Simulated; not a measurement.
Given:

```xyz
2
Lattice="2.9656 0.0000 0.0000 -1.4828 2.5683 0.0000 1.4828 0.8561 2.4214" Properties=species:S:1:pos:R:3 pbc="T T T"
Mg     0.0000     0.0000     0.0000
O      2.9656     1.7122     1.2107
```

Space group of this cell: Fm-3m, rock salt. The cell is taken as given; by r2SCAN its mean pressure is 1.3 GPa.

All values below come from r2SCAN (plane waves, PAW).

The current runs along the normal of the first two printed vectors; no spin-orbit coupling. Scaled by the factor s: both lengths across the current (ions clamped). Meshes 14×14×14 and 12×12 across the current in all rows.

```
s     mean pressure (GPa)  slowest mid-gap decay constant κ (1/Å)
----  -------------------  --------------------------------------
0.98                  8.8                                       ?
1.00                  1.3                                   0.362
1.02                 -5.0                                   0.346
```

Take the slope of the slowest mid-gap decay constant κ against ln s from the two given rows, extrapolate to s = 0.98, and say what the run there gives.

Slope = (0.346 − 0.362) / ln 1.02 = -0.808 1/Å. The line gives 0.362 + (-0.808) × ln 0.98 = 0.378 1/Å. The run gives 0.378 1/Å, the same as the line to the digits shown.
